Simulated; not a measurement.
We look at the formation energy of SiC (P6₃mc) from the elements. Reaction: C (graphite) + Si (diamond) → SiC (P6₃mc). A negative value means that the right-hand side lies lower. The value is per atom of the solid.

SiC (P6₃mc), 32 atoms in the cell, k-point mesh 12×12×1 on the run's own vectors.
```yaml
crystal:
  lattice:
    - [3.07197, 0.00000, 0.00000]
    - [-1.53599, 2.66040, 0.00000]
    - [0.00000, 0.00000, 40.25003]
  atoms:
    - { symbol: Si, position: [0.33333, 0.66667, 0.00000] }
    - { symbol: C, position: [0.33333, 0.66667, 0.04699] }
    - { symbol: Si, position: [0.00000, 0.00000, 0.06246] }
    - { symbol: C, position: [0.00000, 0.00000, 0.10932] }
    - { symbol: Si, position: [0.66667, 0.33333, 0.12495] }
    - { symbol: C, position: [0.66667, 0.33333, 0.17194] }
    - { symbol: Si, position: [0.00000, 0.00000, 0.18753] }
    - { symbol: C, position: [0.00000, 0.00000, 0.23452] }
    - { symbol: Si, position: [0.66667, 0.33333, 0.24999] }
    - { symbol: C, position: [0.66667, 0.33333, 0.29684] }
    - { symbol: Si, position: [0.33333, 0.66667, 0.31247] }
    - { symbol: C, position: [0.33333, 0.66667, 0.35947] }
    - { symbol: Si, position: [0.66667, 0.33333, 0.37492] }
    - { symbol: C, position: [0.66667, 0.33333, 0.42179] }
    - { symbol: Si, position: [0.00000, 0.00000, 0.43742] }
    - { symbol: C, position: [0.00000, 0.00000, 0.48441] }
    - { symbol: Si, position: [0.66667, 0.33333, 0.50000] }
    - { symbol: C, position: [0.66667, 0.33333, 0.54699] }
    - { symbol: Si, position: [0.00000, 0.00000, 0.56246] }
    - { symbol: C, position: [0.00000, 0.00000, 0.60932] }
    - { symbol: Si, position: [0.33333, 0.66667, 0.62495] }
    - { symbol: C, position: [0.33333, 0.66667, 0.67194] }
    - { symbol: Si, position: [0.00000, 0.00000, 0.68753] }
    - { symbol: C, position: [0.00000, 0.00000, 0.73452] }
    - { symbol: Si, position: [0.33333, 0.66667, 0.74999] }
    - { symbol: C, position: [0.33333, 0.66667, 0.79684] }
    - { symbol: Si, position: [0.66667, 0.33333, 0.81247] }
    - { symbol: C, position: [0.66667, 0.33333, 0.85947] }
    - { symbol: Si, position: [0.33333, 0.66667, 0.87492] }
    - { symbol: C, position: [0.33333, 0.66667, 0.92179] }
    - { symbol: Si, position: [0.00000, 0.00000, 0.93742] }
    - { symbol: C, position: [0.00000, 0.00000, 0.98441] }
```

C (graphite, P6₃/mmc), 4 atoms in the cell, k-point mesh 18×18×6 on the run's own vectors. Conventional cell: a = b = 2.4650 Å, c = 6.7419 Å, α = β = 90.00°, γ = 120.00°.

Si (diamond, Fd-3m), 2 atoms in the cell, k-point mesh 10×10×10 on the run's own vectors. Conventional cell: a = b = c = 5.421 Å, α = β = γ = 90.00°.

All numbers come from an electronic-structure code, plane waves with PAW, the program's default PAW set, cutoff 420 eV, 500 eV for r2SCAN. The structures are at rest with PBE+D3(BJ); other levels are single points on them. HSE06 runs on coarser k-point meshes, mended by the PBE difference between the two meshes. Some cells are metallic or hold partly filled levels, where a hybrid on a coarse mesh is less sure. Neutral cells; Fermi-Dirac smearing of at most 0.05 eV in the solids, energies taken to zero width. The lattices are those relaxed with PBE+D3(BJ), so at other levels the solids can be strained, which adds to the spread. Larger cells are relaxed from a start prepared with the learned potential CHGNet, on a coarser mesh till forces fall under 0.03 eV/Å, which some starts already meet. A dispersion term (D3(BJ), or D4 for r2SCAN) was computed beside these levels and is taken off wherever the name lacks it. No zero-point or thermal terms. The structures are the rest points that the relaxations reached, not proven lowest.

Q: Estimate the value that r2SCAN+D4 returns for this input.

A: -0.33 eV/atom, for C (graphite) + Si (diamond) → SiC (P6₃mc).

Q: What do the other levels give, and how wide is the spread?

A: 
| Functional | value (eV/atom) | less r2SCAN+D4 |
|---|---|---|
| PBE | -0.21 | 0.12 |
| PBE+D3(BJ) | -0.28 | 0.05 |
| HSE06 | -0.28 | 0.05 |

The levels span 0.12 eV/atom, from r2SCAN+D4 (-0.33) to PBE (-0.21).
